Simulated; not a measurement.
The starting structures come from a database of crystals and need not be the phases stable at ambient conditions.

Inside the gap of an insulator the Bloch states are evanescent, with a wavenumber k + iκ along the transport direction.

```yaml
crystal:
  lattice:
    - [5.19441, 0.00000, 0.00000]
    - [2.59721, 5.30210, 0.00000]
    - [2.59721, 1.27223, 4.31484]
  atoms:
    - { symbol: Cd, position: [0.63257, 0.10229, 0.63257] }
    - { symbol: Cd, position: [0.36743, 0.89771, 0.36743] }
    - { symbol: Ge, position: [0.84046, 0.47861, 0.84046] }
    - { symbol: Ge, position: [0.15954, 0.52139, 0.15954] }
    - { symbol: O, position: [0.81225, 0.71312, 0.03495] }
    - { symbol: O, position: [0.18775, 0.28688, 0.96505] }
    - { symbol: O, position: [0.43968, 0.71312, 0.81225] }
    - { symbol: O, position: [0.56032, 0.28688, 0.18775] }
    - { symbol: O, position: [0.03495, 0.71312, 0.43968] }
    - { symbol: O, position: [0.96505, 0.28688, 0.56032] }
```

Space group of this cell: R-3. The cell is taken as given; by r2SCAN its mean pressure is -8.3 GPa.

Transport runs along the normal of the first two printed cell vectors, the (101) plane of the conventional cell.

The gap is the functional's own. No spin-orbit coupling. Mid-gap values are interpolated on the energy grid.

### Question
Estimate the band gap and the smallest decay constant κ at mid-gap that the program with r2SCAN returns for this system.

### Answer
Gap 1.96 eV on a 8×8×8 mesh; κ = 0.181 1/Å, at the zone centre.
